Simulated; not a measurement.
# Computed paths: O vacancy in alpha quartz, neutral cell

Defect migration in alpha quartz: O vacancy, neutral cell. Calculation: PBE, PAW (plane waves to 420 eV).

72-site cell at the relaxed PBE lattice, the Γ point alone, smearing 0.01 eV, spin-restricted, no finite-size correction. Static, classical nuclei. The charge state is imposed; whether it is stable for some Fermi level was not computed. Forms of the defect that were not tried may lie lower.

Barriers: single points on a 2×2×2 k-point mesh shifted by half a step along c at the bands' geometries.

```tsv
Route	Start site over the lowest site run (eV)	Hop (Å)	Forward barrier (eV)	Backward barrier (eV)	Neighbours at the start	Neighbours at the saddle	Saddle order	Forward, on the band's own sampling (eV)
one O atom jumps into the vacancy from a nearby O site	0.00	2.13	4.64	4.64	2 Si at 1.64 Å	Si at 1.56 Å	not checked, on a symmetry element	4.60
```

Paths come from climbing-image nudged elastic band runs.  A band can be held on a symmetry element, so unchecked saddle points there may be too high. A further band (one O atom jumps into the vacancy from a nearby O site, 2.22 Å) gave 4.08 eV forward on its own sampling, 4.08 eV above the lowest site run, but spin polarisation lowers one of its points, so it is not taken as a result. A further band (one O atom jumps into the vacancy from a nearby O site, 2.18 Å) gave 4.60 eV forward on its own sampling, 4.60 eV above the lowest site run, but its whole barrier lies in one image, so it is not taken as a result.
